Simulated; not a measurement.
We consider ZnS (R3m, No. 160, 36 atoms in the cell; start mp-1200568; a measured phase of this formula has another space group), described by PBEsol (plane waves, PAW).

Numerical settings: plane-wave cutoff 520 eV, 8×8×8 k mesh, Fermi–Dirac smearing 0.01 eV, scalar-relativistic PAW data made under PBE.

Cell (relaxed at this level):

```yaml
crystal:
  lattice:
    - [1.89276, 1.09279, 55.73234]
    - [-1.89276, 1.09279, 55.73234]
    - [0.00000, -2.18558, 55.73234]
  atoms:
    - { symbol: Zn, position: [0.99997, 0.99997, 0.99997] }
    - { symbol: Zn, position: [0.94445, 0.94445, 0.94445] }
    - { symbol: Zn, position: [0.88889, 0.88889, 0.88889] }
    - { symbol: Zn, position: [0.83336, 0.83336, 0.83336] }
    - { symbol: Zn, position: [0.79630, 0.79630, 0.79630] }
    - { symbol: Zn, position: [0.72222, 0.72222, 0.72222] }
    - { symbol: Zn, position: [0.64814, 0.64814, 0.64814] }
    - { symbol: Zn, position: [0.57408, 0.57408, 0.57408] }
    - { symbol: Zn, position: [0.53702, 0.53702, 0.53702] }
    - { symbol: Zn, position: [0.48150, 0.48150, 0.48150] }
    - { symbol: Zn, position: [0.42594, 0.42594, 0.42594] }
    - { symbol: Zn, position: [0.35184, 0.35184, 0.35184] }
    - { symbol: Zn, position: [0.29631, 0.29631, 0.29631] }
    - { symbol: Zn, position: [0.25925, 0.25925, 0.25925] }
    - { symbol: Zn, position: [0.18519, 0.18519, 0.18519] }
    - { symbol: Zn, position: [0.11114, 0.11114, 0.11114] }
    - { symbol: Zn, position: [0.07408, 0.07408, 0.07408] }
    - { symbol: Zn, position: [0.03702, 0.03702, 0.03702] }
    - { symbol: S, position: [0.98610, 0.98610, 0.98610] }
    - { symbol: S, position: [0.93055, 0.93055, 0.93055] }
    - { symbol: S, position: [0.87499, 0.87499, 0.87499] }
    - { symbol: S, position: [0.81949, 0.81949, 0.81949] }
    - { symbol: S, position: [0.78243, 0.78243, 0.78243] }
    - { symbol: S, position: [0.70833, 0.70833, 0.70833] }
    - { symbol: S, position: [0.63427, 0.63427, 0.63427] }
    - { symbol: S, position: [0.56021, 0.56021, 0.56021] }
    - { symbol: S, position: [0.52315, 0.52315, 0.52315] }
    - { symbol: S, position: [0.46760, 0.46760, 0.46760] }
    - { symbol: S, position: [0.41204, 0.41204, 0.41204] }
    - { symbol: S, position: [0.33794, 0.33794, 0.33794] }
    - { symbol: S, position: [0.28244, 0.28244, 0.28244] }
    - { symbol: S, position: [0.24538, 0.24538, 0.24538] }
    - { symbol: S, position: [0.17132, 0.17132, 0.17132] }
    - { symbol: S, position: [0.09727, 0.09727, 0.09727] }
    - { symbol: S, position: [0.06021, 0.06021, 0.06021] }
    - { symbol: S, position: [0.02316, 0.02316, 0.02316] }
```

Q: Predict the band gap.

A: 
- band gap = 2.11 eV (on the SCF k mesh)

Note: the relaxation could not lower the start's symmetry, so the cell can be a saddle point above a distorted one.

Static lattice: no zero-point or thermal effects.

A start named mp-… is a Materials Project structure, which need not be a measured phase.
